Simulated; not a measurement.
## Response to strain in Ir

The parent structure is Ir in the fcc (Cu type) structure (space group Fm-3m, No. 225; a = 3.812 Å; relaxed with 0.1 eV smearing). Axes: x, y, z lie along the cube axes.

Strains are applied to the cell and any free atomic positions relax; under biaxial strain the out-of-plane vector relaxes too.

Level of theory: LDA/PAW, scalar-relativistic without spin-orbit coupling.

Candidates:
(a) biaxial strain −2.00 %, plane normal [001], relaxed out of plane
(b) biaxial strain +2.50 %, plane normal [001], relaxed out of plane
(c) biaxial strain −1.50 %, plane normal [001], relaxed out of plane
(d) biaxial strain +1.50 %, plane normal [001], relaxed out of plane
(e) biaxial strain −1.00 %, plane normal [001], relaxed out of plane

Question: Order them by out-of-plane strain, highest first.

Answer: (a) biaxial strain −2.00 %, plane normal [001], relaxed out of plane (+1.66 %), (c) biaxial strain −1.50 %, plane normal [001], relaxed out of plane (+1.24 %), (e) biaxial strain −1.00 %, plane normal [001], relaxed out of plane (+0.82 %), (d) biaxial strain +1.50 %, plane normal [001], relaxed out of plane (-1.20 %), (b) biaxial strain +2.50 %, plane normal [001], relaxed out of plane (-1.99 %)

Stability against distortions was not tested. The final runs are not spin-polarised.
